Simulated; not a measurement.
The reference is Ca in the fcc (Cu type) structure (space group Fm-3m, No. 225; a = 5.4558 Å; relaxed with 0.1 eV smearing). Axes: x, y, z lie along the cube axes.

Method: PBEsol, PAW, 420 eV (no spin-orbit coupling).

Now apply this change: uniaxial strain ε_zz = +2.50 %, all other strain components held at zero, atoms relaxed at fixed cell.

Problem. Predict the stress tensor and what it implies for the stiffness.

Solution. Stress of the strained cell less that of the base (GPa, compression positive):
```
   -0.4     0.0     0.0
    0.0    -0.4     0.0
    0.0     0.0    -0.6
```

Then −Δσ_ii/ε with ε = 0.0250 gives secant stiffness values (nonlinear terms included at this strain): C33 ≈ 23 GPa, C13 ≈ 14 GPa and C23 ≈ 14 GPa.

No phonon test of stability was made.
